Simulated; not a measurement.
The slab is beta-cristobalite SiO2(111) with single silanols, 2x2 cell, lowest Si atoms H-capped and held; cell 10.3 x 10.3 Å at 60°; in-plane lattice constant set by hand; about 7 Å thick over its heavy atoms, 24 atoms held. The numbers are results of PBE-D3(BJ) (plane waves to 420 eV, PAW), not measurements. k mesh 1 x 1 x 1. Some slab states, those with an expected open shell, are spin-polarised and the others are not. Results hold for this slab, coverage and mesh. Energies are static: no zero-point or thermal part. Relaxed states are local minima reached from one prepared geometry each.

One H a cell is brought to beta-cristobalite SiO2(111) with single silanols. Relaxed result near the molecule:

```
atom   x (Å)   y (Å)  z (Å)
-----  -----  ------  -----
O(50)  7.715   4.213  9.225
H(51)  6.985   3.770  9.686
O(52)  2.528   4.097  9.189
O(54)  4.951  -0.237  9.218
H(a0)  5.107   2.836  9.718
```

Task: What is the adsorption energy against the free H and the slab before, and how much of it is dispersion?

Result: -0.08 eV (negative: bound); the D3 term gives -0.07 eV of it, the free H being spin-polarised. Its closest contact to the surface is H(a0) to H(51) at 2.10 Å.

The cristobalite slab is an idealised model of a hydroxylated silica surface, not a relaxed bulk phase.
